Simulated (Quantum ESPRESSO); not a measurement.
Output of a Quantum ESPRESSO run (abridged):

```
     G-vector sticks info
     --------------------
     sticks:   dense  smooth     PW     G-vecs:    dense   smooth      PW
     Sum        1495     743    263                36513    12985    2633

     bravais-lattice index     =            7
     lattice parameter (alat)  =       7.2282  a.u.
     unit-cell volume          =     378.2380 (a.u.)^3
     number of atoms/cell      =            4
     number of atomic types    =            2
     number of electrons       =        60.00
     number of Kohn-Sham states=           36
     kinetic-energy cutoff     =      40.0000  Ry
     charge density cutoff     =     320.0000  Ry
     scf convergence threshold =      1.0E-10
     mixing beta               =       0.7000
     number of iterations used =            8  plain     mixing
     Exchange-correlation=  SLA  PZ   NOGX NOGC
                           (   1   1   0   0   0   0   0)

     crystal axes: (cart. coord. in units of alat)
               a(1) = (   0.500000  -0.500000   1.001554 )
               a(2) = (   0.500000   0.500000   1.001554 )
               a(3) = (  -0.500000  -0.500000   1.001554 )

     reciprocal axes: (cart. coord. in units 2 pi/alat)
               b(1) = (  1.000000 -1.000000  0.000000 )
               b(2) = (  0.000000  1.000000  0.499224 )
               b(3) = ( -1.000000  0.000000  0.499224 )

     ./ir_lda_v1.2.uspp.F.UPF
     Pseudo is Ultrasoft + core correction, Zval = 15.0
     Using radial grid of  983 points,  7 beta functions with:
     Q(r) pseudized with  8 coefficients,  rinner =    1.400   1.400   1.400
                                                       1.400   1.400

     ./rh_lda_v1.4.uspp.F.UPF
     Pseudo is Ultrasoft + core correction, Zval = 15.0
     Using radial grid of  969 points,  7 beta functions with:
     Q(r) pseudized with  8 coefficients,  rinner =    1.200   1.200   1.200
                                                       1.200   1.200

     atomic species   valence    mass     pseudopotential
     Ir               15.00   192.21700     Ir( 1.00)
     Rh               15.00   102.90550     Rh( 1.00)

      8 Sym. Ops. (no inversion) found

   Cartesian axes

     site n.     atom                  positions (alat units)
         1        Ir     tau(   1) = (   0.0000000   0.0000000   0.0130723  )
         2        Rh     tau(   2) = (  -0.5000000   0.0000000   0.5007769  )
         3        Rh     tau(   3) = (   0.0000000   0.5000000   0.5007769  )
         4        Rh     tau(   4) = (   0.0000000   0.0000000   1.0015537  )

     number of k points=    30  Fermi-Dirac smearing, width (Ry)=  0.0073
                       cart. coord. in units 2pi/alat
        k(    1) = (   0.0000000   0.0000000   0.0000000), wk =   0.0092593
        k(    2) = (  -0.1666667   0.0000000   0.0832041), wk =   0.0740741
        k(    3) = (  -0.3333333   0.0000000   0.1664081), wk =   0.0740741
   [... 27 lines left out ...]

     Dense  grid:    36513 G-vectors     FFT dimensions: (  54,  54,  54)

     Smooth grid:    12985 G-vectors     FFT dimensions: (  36,  36,  36)

     Initial potential from superposition of free atoms

     starting charge      57.9998, renormalised to      60.0000

     negative rho (up, down):  5.228E-01 0.000E+00

     Self-consistent Calculation

     iteration #  1     ecut=    40.00 Ry     beta= 0.70
     Davidson diagonalization with overlap
     ethr =  1.00E-02,  avg # of iterations =  2.0

     negative rho (up, down):  4.308E-01 0.000E+00

     total energy              =    -694.31322669 Ry
     estimated scf accuracy    <       3.30466539 Ry

     iteration #  2     ecut=    40.00 Ry     beta= 0.70
     Davidson diagonalization with overlap
     ethr =  5.51E-03,  avg # of iterations =  3.0

     negative rho (up, down):  4.722E-01 0.000E+00

     total energy              =    -694.29970976 Ry
     estimated scf accuracy    <       9.41950558 Ry

     iteration #  3     ecut=    40.00 Ry     beta= 0.70
     Davidson diagonalization with overlap
     ethr =  5.51E-03,  avg # of iterations =  2.0

     negative rho (up, down):  4.699E-01 0.000E+00

     total energy              =    -695.47580177 Ry
     estimated scf accuracy    <       2.77973348 Ry

   [... 10 blocks of this kind left out ...]

     iteration # 14     ecut=    40.00 Ry     beta= 0.70
     Davidson diagonalization with overlap
     ethr =  2.14E-12,  avg # of iterations =  2.3

     negative rho (up, down):  4.698E-01 0.000E+00

     total energy              =    -695.92031603 Ry
     estimated scf accuracy    <          4.6E-10 Ry

     iteration # 15     ecut=    40.00 Ry     beta= 0.70
     Davidson diagonalization with overlap
     ethr =  7.70E-13,  avg # of iterations =  1.6

     negative rho (up, down):  4.698E-01 0.000E+00

     End of self-consistent calculation

          k = 0.0000 0.0000 0.0000 (  1599 PWs)   bands (ev):

   -27.7376 -27.7198 -27.7198 -25.2444 -25.2144 -25.2144 -25.0342 -25.0293
   -25.0293 -24.8175 -24.8175 -24.7687  12.7940  15.0212  15.4085  16.2333
    16.5184  17.4909  17.4909  17.7101  17.7101  18.3875  18.4131  18.4131
    20.2351  20.3707  20.6080  20.6167  22.2556  22.4560  22.6927  22.6927
    22.9754  24.4369  30.6657  30.6658

          k =-0.1667 0.0000 0.0832 (  1615 PWs)   bands (ev):

   -27.7354 -27.7205 -27.7180 -25.2585 -25.1979 -25.1728 -25.0818 -25.0334
   -24.9749 -24.8521 -24.8335 -24.7783  13.2571  15.3377  15.6965  16.2994
    16.5451  17.0081  17.0608  18.0206  18.1103  18.3482  18.5945  18.6342
    20.2958  20.4061  20.5580  20.6967  20.9927  21.8800  22.0408  22.3990
    22.6015  25.7561  27.7683  29.3347

   [... 28 blocks of this kind left out ...]

     the Fermi energy is    21.5995 ev

!    total energy              =    -695.92031603 Ry
     estimated scf accuracy    <          1.0E-12 Ry
     smearing contrib. (-TS)   =      -0.01136493 Ry
     internal energy E=F+TS    =    -695.90895109 Ry

     The total energy is F=E-TS. E is the sum of the following terms:
     one-electron contribution =     -78.98947618 Ry
     hartree contribution      =      93.21332501 Ry
     xc contribution           =    -139.62955033 Ry
     ewald contribution        =    -570.50324959 Ry

     convergence has been achieved in  15 iterations

     negative rho (up, down):  4.698E-01 0.000E+00

     Forces acting on atoms (cartesian axes, Ry/au):

     atom    1 type  1   force =     0.00000000   -0.00000000   -0.02182147
     atom    2 type  2   force =     0.00000000    0.00000000    0.00963211
     atom    3 type  2   force =     0.00000000    0.00000000    0.00963211
     atom    4 type  2   force =     0.00000000   -0.00000000    0.00255725

     Total force =     0.025851     Total SCF correction =     0.000005

     negative rho (up, down):  4.698E-01 0.000E+00
          total   stress  (Ry/bohr**3)                   (kbar)     P=     -148.88
  -0.00100651  -0.00000000   0.00000000         -148.06       -0.00        0.00
   0.00000000  -0.00100651  -0.00000000            0.00     -148.06       -0.00
  -0.00000000   0.00000000  -0.00102323           -0.00        0.00     -150.52

   JOB DONE.
```

Question: Write an input that gives this output.

Answer: Other spellings and defaults could give the same log, and not every line can be read from it. The input that was run (DFT, LDA (PZ), plane waves, GBRV 1.5 ultrasoft (LDA) pseudopotentials):

```fortran
&control
  calculation = 'scf'
  prefix = 'scf'
  outdir = './tmp'
  pseudo_dir = './'
  tprnfor = .true.
  tstress = .true.
/
&system
  ibrav = 7
  celldm(1) = 7.228202427
  celldm(3) = 2.00310745098
  nat = 4
  ntyp = 2
  ecutwfc = 40
  ecutrho = 320
  occupations = 'smearing'
  smearing = 'fermi-dirac'
  degauss = 0.0073499
/
&electrons
  conv_thr = 1.0d-10
  mixing_beta = 0.7
/
ATOMIC_SPECIES
Ir   192.2170  ir_lda_v1.2.uspp.F.UPF
Rh   102.9055  rh_lda_v1.4.uspp.F.UPF
ATOMIC_POSITIONS alat
Ir    0.000000000    0.000000000    0.013072279
Rh   -0.500000000    0.000000000    0.500776863
Rh    0.000000000    0.500000000    0.500776863
Rh    0.000000000    0.000000000    1.001553725
K_POINTS automatic
6 6 6  0 0 0
```

The starting cell comes from a database of computed structures (which also holds hypothetical and non-ambient phases and stackings), without a prior relaxation at this level. Its lattice was rescaled by up to half a per cent. One atom was moved a little off its site on purpose. Spin polarisation is off. With a pressure of about -15 GPa the cell is away from its equilibrium volume at this level.
